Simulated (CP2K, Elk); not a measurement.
A CP2K input for a self-consistent single point of WS2 (P1, 6 atoms in the cell) (DFT PBE, GPW, DZVP-MOLOPT-SR-GTH basis, GTH-PBE potentials (GTH_POTENTIALS)):

```
&GLOBAL
  PROJECT run
  RUN_TYPE ENERGY_FORCE
  PRINT_LEVEL MEDIUM
&END GLOBAL
&FORCE_EVAL
  METHOD Quickstep
  STRESS_TENSOR ANALYTICAL
  &DFT
    BASIS_SET_FILE_NAME BASIS_MOLOPT
    POTENTIAL_FILE_NAME GTH_POTENTIALS
    &QS
      METHOD GPW
      EPS_DEFAULT 1E-10
    &END QS
    &MGRID
      CUTOFF 500
      REL_CUTOFF 60
      NGRIDS 5
    &END MGRID
    &SCF
      SCF_GUESS ATOMIC
      EPS_SCF 1E-6
      MAX_SCF 100
      ADDED_MOS 9
      &DIAGONALIZATION
        ALGORITHM STANDARD
      &END DIAGONALIZATION
      &MIXING
        METHOD BROYDEN_MIXING
        ALPHA 0.3
        NBUFFER 8
      &END MIXING
      &SMEAR ON
        METHOD FERMI_DIRAC
        ELECTRONIC_TEMPERATURE [K] 232.09
      &END SMEAR
    &END SCF
    &KPOINTS
      SCHEME MONKHORST-PACK 7 7 2
      GAMMA_CENTERED T
    &END KPOINTS
    &XC
      &XC_FUNCTIONAL PBE
      &END XC_FUNCTIONAL
    &END XC
    &PRINT
      &MO
        EIGENVALUES T
        OCCUPATION_NUMBERS T
        NDIGITS 8
        FILENAME mo
        &EACH
          QS_SCF 0
        &END EACH
        ADD_LAST NUMERIC
      &END MO
      &MULLIKEN ON
      &END MULLIKEN
    &END PRINT
  &END DFT
  &SUBSYS
    &CELL
      A 3.15000000 0.00000000 0.00000000
      B -1.57500000 2.72798000 0.00000000
      C 0.00000000 0.00000000 12.32000000
      PERIODIC XYZ
    &END CELL
    &COORD
      W        0.02176178     1.81503694     3.09622544
      W        1.66212270     0.93590447     9.30381760
      S        0.00344925     1.79755332    10.82070528
      S        1.58373338     0.88553777     4.61619312
      S        1.49328585     0.92872442     1.49297456
      S       -0.03935925     1.82118308     7.63008400
    &END COORD
    &KIND W
      BASIS_SET DZVP-MOLOPT-SR-GTH
      POTENTIAL GTH-PBE-q14
    &END KIND
    &KIND S
      BASIS_SET DZVP-MOLOPT-SR-GTH
      POTENTIAL GTH-PBE-q6
    &END KIND
  &END SUBSYS
  &PRINT
    &FORCES ON
    &END FORCES
    &STRESS_TENSOR ON
    &END STRESS_TENSOR
  &END PRINT
&END FORCE_EVAL
```

**Question.** Translate this input to Elk.

**Answer.** This is the input that was run; spellings and numerical settings could be chosen otherwise.

```
tasks
  0

xctype
  20

rgkmax
  7.0

rmtscf
  0.85

stype
  3

swidth
  0.000734986

scale
  1.889726125

avec
    1.5749999937   -2.7279800110    0.0000000000
    1.5749999937    2.7279800110    0.0000000000
    0.0000000000    0.0000000000   12.3200000000

sppath
  'species/'

atoms
  2   : nspecies
  'W.in'   : spfname
  2   : natoms; atposl, bfcmt below
  0.3395790000  0.6653410000  0.2513170000    0.0 0.0 0.0
  0.6991960000  0.3430760000  0.7551800000    0.0 0.0 0.0
  'S.in'   : spfname
  4   : natoms; atposl, bfcmt below
  0.3305610000  0.6589320000  0.8783040000    0.0 0.0 0.0
  0.6650790000  0.3246130000  0.3746910000    0.0 0.0 0.0
  0.6442810000  0.3404440000  0.1211830000    0.0 0.0 0.0
  0.3213020000  0.6675940000  0.6193250000    0.0 0.0 0.0

ngridk
  7 7 2
```

Basis settings and potentials, where a program has them, do not carry over. This input uses DFT, PBE, all-electron FP-LAPW, Elk's shipped species files, default APW+lo basis.

The starting cell has typed, rounded lattice constants, without a prior relaxation at this level. For this run, on top of that: atoms moved at random.
